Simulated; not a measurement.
Here is the system:

```xyz
2
Lattice="0.0000 1.8422 1.7845 1.8422 0.0000 1.7845 1.8422 1.8422 0.0000" Properties=species:S:1:pos:R:3 pbc="T T T"
B      0.0000     0.0000     0.0000
N      0.9211     0.9211     0.8923
```

All values below come from PBE, rigid bands (plane waves, PAW, scalar-relativistic). Condition of this run: biaxial stress in (001) of -18 GPa (compression positive) (the target of the relaxation). Geometry: cell and atoms relaxed with PBEsol, then loaded as said.

Problem. What conductivity effective mass do dilute holes have at 300 K?

Solution. 0.62 (x), 0.62 (y), 0.70 (z) mₑ.

Problem. What conductivity effective mass do dilute electrons have at 300 K?

Solution. 0.31 (x), 0.31 (y), 0.89 (z) mₑ.

Problem. And the band gap?

Solution. 3.90 eV at this level; semilocal functionals usually fall short of the measured gap.

Rigid bands, one relaxation time for all states, no polarons. Spin-orbit coupling is left out. Geometry: cell and atoms relaxed with PBEsol.
